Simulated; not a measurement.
**A computed series for LaSbTe: response to strain**

The parent structure is LaSbTe (space group P4/nmm, No. 129; a cell from a computed database, its experimental status unchecked).

```xyz
6
Lattice="4.3629 0.0000 0.0000 0.0000 4.3629 0.0000 0.0000 0.0000 9.4554" Properties=species:S:1:pos:R:3 pbc="T T T"
La     0.0000     2.1814     6.8339
La     2.1814     0.0000     2.6215
Sb     0.0000     0.0000     0.0000
Sb     2.1814     2.1814     0.0000
Te     0.0000     2.1814     3.5101
Te     2.1814     0.0000     5.9453
```

Cartesian axes are those of the cell as printed.

Strains are applied to the cell and any free atomic positions relax; under stress the whole cell relaxes.

Method: PBEsol (PAW, spin-orbit coupling left out).

Notes on the quantities. energy relative to the base: free energy F.

| change | space group | energy relative to the base | shortest interatomic distance |
|---|---|---|---|
| base | P4/nmm (No. 129) | 0 meV/atom | 3.085 Å |
| uniaxial strain ε_xx = +0.51 % | Pmmn (No. 59) | +0.3 meV/atom | 3.093 Å |
| uniaxial stress, 2 GPa compression along z | P4/nmm (No. 129) | +4.7 meV/atom | 3.103 Å |
| tensor shear ε_xz = −1.18 % | P2_1/m (No. 11) | +1.1 meV/atom | 3.015 Å |

Without a gap, meshes like the base's 11×11×5 leave anisotropic stresses uncertain by several tenths of a GPa, and small strain energies with them. Beyond what the load breaks, stability against distortions was not tested. All final runs are without spin polarisation.
